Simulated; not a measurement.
Here is the system:

End structure of NH2 on the 1x1 (100) surface of fcc Cu, one in a 2x2 cell, started at the site 'bridge Cu-Cu (span 2.6 Å)':

```yaml
crystal:
  lattice:
    - [5.13360, 0.00000, 0.00000]
    - [0.00000, 5.13360, 0.00000]
    - [0.00000, 0.00000, 24.50000]
  atoms:
    - { symbol: Cu, position: [0.25000, 0.25000, 0.39086] }
    - { symbol: Cu, position: [0.25000, 0.75000, 0.39086] }
    - { symbol: Cu, position: [0.75000, 0.25000, 0.39086] }
    - { symbol: Cu, position: [0.75000, 0.75000, 0.39086] }
    - { symbol: Cu, position: [0.00000, 0.00000, 0.46272] }
    - { symbol: Cu, position: [0.00000, 0.50000, 0.46272] }
    - { symbol: Cu, position: [0.50000, 0.00000, 0.46272] }
    - { symbol: Cu, position: [0.50000, 0.50000, 0.46272] }
    - { symbol: Cu, position: [0.24692, 0.25000, 0.53682] }
    - { symbol: Cu, position: [0.24096, 0.75000, 0.53789] }
    - { symbol: Cu, position: [0.75308, 0.25000, 0.53682] }
    - { symbol: Cu, position: [0.75904, 0.75000, 0.53789] }
    - { symbol: Cu, position: [0.00000, 0.99350, 0.61526] }
    - { symbol: Cu, position: [0.00000, 0.50650, 0.61526] }
    - { symbol: Cu, position: [0.50000, 0.99638, 0.60586] }
    - { symbol: Cu, position: [0.50000, 0.50362, 0.60586] }
    - { symbol: N, position: [0.00000, 0.25000, 0.67464] }
    - { symbol: H, position: [0.16044, 0.25000, 0.69925] }
    - { symbol: H, position: [0.83956, 0.25000, 0.69925] }
```

Set-up: 19 atoms, 5.3 Å thick at the start under the adsorbate (thin: gaps and levels are the slab's own); mesh 6x6x1; 0.1 eV smearing; dipole correction on; 8 atoms held, the rest relaxed; symmetry of the start imposed; spin-polarised, no spin-orbit, no U, no dispersion correction. The starting moment vanished. At the end it is bonded to 2 Cu. In PBE it is, or lies within 0.03 eV of, the lowest of the starts that converged.

A negative adsorption energy means that the adsorbate is more stable on the surface than in its reference.

### Question
Estimate the change of the work function that PBE run with an electronic-structure code returns for this input.

### Answer
-1.01 eV

### Question
Predict the change of the step from the bottom to the top vacuum level, against the clean slab from PBE.

### Answer
-0.97 eV

### Question
What is the computed work function of the top face (PBE)?

### Answer
3.53 eV

### Question
Give the adsorption energy against NH3(g) − ½ H2(g) at the level PBE.

### Answer
8 meV
